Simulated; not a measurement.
Effect of biaxial strain +4.98 %, plane normal [001], relaxed out of plane on MgSe

Consider MgSe in the rock salt structure (space group Fm-3m, No. 225; a = 5.508 Å). Axes: x, y, z lie along the cube axes.

It is then changed as follows: biaxial strain +4.98 %, plane normal [001], relaxed out of plane (Cartesian); in-plane vectors clamped, the third vector and the atoms free.

Method: PBE (PAW, without spin-orbit coupling), earlier PAW set. k-mesh 10×10×10 (Γ-centred); smearing 0.05 eV (Fermi–Dirac).

```csv
quantity,base,changed,shift
energy relative to the base (free energy F),0 meV/atom,+34 meV/atom,+34 meV/atom
"pressure (mean of the normal stresses, compression positive)",0.0 kbar,-30.7 kbar,-30.63 kbar
band gap,1.77 eV,1.41 eV,-0.366 eV
gap character,–,"indirect, Γ → M",–
smallest direct gap,2.40 eV,1.87 eV,-0.53 eV
electron mass,"0.48 mₑ along k, 0.24 mₑ across (at X)","0.39 mₑ along k, 0.27 mₑ across (at X)",–
"valence-band top at Γ (three highest levels, from the VBM)","0.00, 0.00, 0.00 eV","0.00, 0.00, -0.41 eV",–
out-of-plane strain,–,-2.69 %,–
ratio −ε⊥/ε∥,–,0.54,–
mean in-plane stress (compression positive),–,-4.6 GPa,–
```

Final structure (turned so that z lies along the plane normal):

```
CELL_PARAMETERS angstrom
      4.08893     0.00000     0.00000
      0.00000     4.08893     0.00000
      2.04446    -2.04446     2.68013
ATOMIC_POSITIONS crystal
  Se 0.00000 0.00000 0.00000
  Mg 0.50000 0.50000 0.00000
```

Masses are band curvatures over ±0.01 Å⁻¹ around the edge. Along k means along the line from Γ to the band edge. Whether these cells are dynamically stable was not tested. k-point labels follow each cell's own Brillouin zone.
